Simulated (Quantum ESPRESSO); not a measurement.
Quantum ESPRESSO 7.5, DFT, PBE, plane waves, SSSP 1.1.2 efficiency PBE: W(110) slab of 3 layers, 1x1, unrelaxed, 3 atoms. Basis and mesh were picked for this test and aren't claimed converged.

* **cell**: 3.17, 2.74, 20.48 Å; 90, 90, 54.7°
* **task**: scf
* **k mesh**: 9×9×1
* **ecutwfc**: 45 Ry
* **ecutrho**: 360 Ry
* **occupations**: smearing
* **smearing**: mv
* **degauss**: 0.02 Ry
* **conv_thr**: 3e-09 Ry
* **tprnfor**: true
* **tstress**: false
* **k-point pools (-nk)**: 4
* **diagonalization**: david (default)
* **k-points computed**: 25
* **bands**: 25
* **electrons**: 42
* **G-vectors of the density**: 112915
* **FFT grid**: 40×32×240
* **symmetry operations**: 8

One run each.

All on 8 ranks. Base settings, kept where nothing else is said: mixing_mode = plain (default), mixing_beta = 0.7 (default), mixing_ndim = 8 (default). The settings tried:
- the base settings
- mixing_ndim = 2
- mixing_mode = TF, mixing_beta = 0.1
- mixing_ndim = 16
- mixing_ndim = 4
- mixing_mode = local-TF
- mixing_mode = TF, mixing_beta = 0.2
- mixing_beta = 0.4
- mixing_beta = 1
- mixing_mode = local-TF, mixing_beta = 0.2
- mixing_mode = local-TF, mixing_beta = 0.4
- mixing_mode = local-TF, mixing_beta = 0.1
- mixing_beta = 0.2
- mixing_mode = TF, mixing_beta = 1
- mixing_mode = TF
- mixing_mode = TF, mixing_beta = 0.4
- mixing_beta = 0.1

Q: Which settings need the fewest SCF iterations, which the most, and do any fail to converge?

A: Fewest SCF iterations, with those close behind: the base settings (12); mixing_beta = 0.4 (12); mixing_ndim = 16 (12); mixing_ndim = 4 (13); mixing_beta = 1 (14); mixing_mode = local-TF (15); mixing_ndim = 2 (15). Most among those that reach the base run's result: mixing_mode = TF, mixing_beta = 0.1 (66). All converged.

| setting | SCF iterations | end |
|---|---|---|
| the base settings | 12 | converged |
| mixing_beta = 0.4 | 12 | converged |
| mixing_ndim = 16 | 12 | converged |
| mixing_ndim = 4 | 13 | converged |
| mixing_beta = 1 | 14 | converged |
| mixing_mode = local-TF | 15 | converged |
| mixing_ndim = 2 | 15 | converged |
| mixing_beta = 0.1 | 16 | converged |
| mixing_beta = 0.2 | 16 | converged |
| mixing_mode = TF, mixing_beta = 1 | 18 | converged |
| mixing_mode = local-TF, mixing_beta = 0.4 | 18 | converged |
| mixing_mode = TF | 21 | converged |
| mixing_mode = local-TF, mixing_beta = 0.2 | 21 | converged |
| mixing_mode = local-TF, mixing_beta = 0.1 | 24 | converged |
| mixing_mode = TF, mixing_beta = 0.4 | 25 | converged |
| mixing_mode = TF, mixing_beta = 0.2 | 41 | converged |
| mixing_mode = TF, mixing_beta = 0.1 | 66 | converged |
